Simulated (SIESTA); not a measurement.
Worked example: self-consistent single point of MgMn₅FeO₁₂ (P1, 19 atoms in the cell) in SIESTA.

Level of theory: SIESTA with GGA PBEsol+U, numerical atomic orbitals TZP, PseudoDojo PBEsol standard norm-conserving potentials (rewritten from UPF to PSML).

```yaml
crystal:
  lattice:
    - [5.19061, 0.00000, 0.00000]
    - [2.55120, 4.55035, 0.00000]
    - [0.51147, 1.41626, 10.19195]
  atoms:
    - { symbol: Mg, position: [0.97982, 0.41238, 0.75477] }
    - { symbol: Mn, position: [0.33671, 0.81605, 0.50284], spin: 4.0 }
    - { symbol: Mn, position: [0.33348, 0.34734, 0.99934], spin: 4.0 }
    - { symbol: Mn, position: [0.66377, 0.68216, 0.99950], spin: 4.0 }
    - { symbol: Mn, position: [0.67028, 0.15398, 0.50372], spin: 4.0 }
    - { symbol: Mn, position: [0.00147, 0.48832, 0.48383], spin: 4.0 }
    - { symbol: Fe, position: [0.00053, 0.00739, 0.01890], spin: 4.0 }
    - { symbol: O, position: [0.31626, 0.06056, 0.89693] }
    - { symbol: O, position: [0.35455, 0.63295, 0.09680] }
    - { symbol: O, position: [0.69628, 0.76891, 0.60034] }
    - { symbol: O, position: [0.32523, 0.45154, 0.60028] }
    - { symbol: O, position: [0.68605, 0.48301, 0.39613] }
    - { symbol: O, position: [0.99106, 0.86187, 0.40413] }
    - { symbol: O, position: [0.34035, 0.17626, 0.40468] }
    - { symbol: O, position: [0.66800, 0.38466, 0.89739] }
    - { symbol: O, position: [0.99437, 0.68636, 0.89371] }
    - { symbol: O, position: [0.65126, 0.98472, 0.09655] }
    - { symbol: O, position: [0.00317, 0.34230, 0.09990] }
    - { symbol: O, position: [0.97987, 0.16675, 0.60777] }
```
(The spins are starting values, not results.)

Reference input (self-consistent single point, DFT, GGA PBEsol+U, numerical atomic orbitals TZP, PseudoDojo PBEsol standard norm-conserving potentials (rewritten from UPF to PSML)): XC.functional = GGA; XC.authors = PBEsol; potentials = PseudoDojo PBEsol standard; PAO.BasisSize = TZP; PAO.EnergyShift = 0.01 Ry; MeshCutoff = 350 Ry; kgrid.MonkhorstPack = 3 3 2 shifted by 0.5 0.5 0.5; OccupationFunction = FD; ElectronicTemperature = 116.05 K; Spin = polarized; DFTU.ProjectorGenerationMethod = 2; DFTU.CutoffNorm = 0.9. This run's input differs from it in these lines:

```diff
@@ -79,6 +79,2 @@
 %block DFTU.proj
-  Fe 1
-  n=3 2
-  5.30 0.00
-  0.00 0.00
   Mn 1
```

Output, abridged:

```
        iscf     Eharris(eV)        E_KS(eV)     FreeEng(eV)     dDmax    Ef(eV) dHmax(eV)
   scf:    1   -24863.571499   -25076.416069   -25076.416794  0.732132 -2.224076 30.264142
     spin moment: {S} , |S| = {        0.0        0.0   21.00000 }    21.00000
   scf:    2   -25194.132170   -25141.583081   -25141.583536  0.189042 -3.599255 18.855631
     spin moment: {S} , |S| = {        0.0        0.0   21.00000 }    21.00000
   scf:    3   -25143.219409   -25178.868260   -25178.872992  0.234280 -4.996124  7.473690
     spin moment: {S} , |S| = {        0.0        0.0   20.78656 }    20.78656
   [... lines left out ...]
     spin moment: {S} , |S| = {        0.0        0.0   21.00000 }    21.00000
hubbard_term: recalculating local occupations   22
hubbard_term: maximum change in local occup.    0.000810
   scf:   30   -25186.953870   -25186.953870   -25186.953870  0.000009 -5.150304  0.001019
     spin moment: {S} , |S| = {        0.0        0.0   21.00000 }    21.00000
hubbard_term: recalculating local occupations   23
hubbard_term: maximum change in local occup.    0.000808
   scf:   31   -25186.953805   -25186.953805   -25186.953805  0.000021 -5.150283  0.000555
     spin moment: {S} , |S| = {        0.0        0.0   21.00000 }    21.00000
SCF Convergence by DM+H criterion
max |DM_out - DM_in|         :     0.0000212973
max |H_out - H_in|      (eV) :     0.0005547278
DFT+U population converged by dTol_pop criteria:
max |pop(DFT+U)_i - pop(DFT+U)_j|:     0.0008083393
SCF cycle converged after 31 iterations

Using DM_out to compute the final energy and forces
hubbard_term: recalculating local occupations   24
hubbard_term: maximum change in local occup.    0.000808
hubbard_term: recalculating Hamiltonian and forces

siesta: E_KS(eV) =           -25186.9475

siesta: E_KS - E_eggbox =    -25186.9475

siesta: Atomic forces (eV/Ang):
     1   -0.027901   -0.044608    0.114641
     2   -0.045977   -0.010180   -0.014453
     3   -0.104024    0.007847   -0.051678
   [... 16 lines left out ...]
   Tot   -0.016863    0.001618    0.016438
   Max    1.150293
   [... lines left out ...]
siesta: FreeEng =    -25186.947504
siesta: Cell volume =        240.724505 Ang**3
siesta:        -165.54148810       -197.57491045  kBar
   [... lines left out ...]
    12    -0.365949    6.365949   -0.187149  O
    13    -0.374528    6.374528   -0.280003  O
    14    -0.372774    6.372774   -0.279151  O
    15    -0.459694    6.459694   -0.008336  O
    16    -0.445997    6.445997   -0.088925  O
    17    -0.387167    6.387167    0.017555  O
    18    -0.331624    6.331624   -0.101082  O
    19    -0.470272    6.470272   -0.132113  O
 Total    -0.000000               21.000000
```

The run converged in 31 iterations. Against the reference run the free energy falls by 114 meV/atom, the pressure goes from -16.36 to -16.55 GPa, the largest force goes from 1.106 to 1.201 eV/Å, the gap on the mesh goes from 0.408 to 0.385 eV and the size of the net moment stays at 1.11 μB/atom.

The starting cell comes from a database of computed structures (which also holds hypothetical and non-ambient phases and stackings), without a prior relaxation at this level. Its lattice was rescaled by a random factor within 2.5 % of one. The magnetic order is the one reached from the typed start; others were not searched systematically. With U or open f shells several self-consistent states can exist. Values carry the incompleteness of an atom-centred basis. With a pressure of about -17 GPa the cell is away from its equilibrium volume at this level. Forces in this geometry exceed 1 eV/Å. The shifted mesh does not hold Γ, so a gap read on it misses any band edge there.

Cost on one core of a shared machine: roughly 5 min.
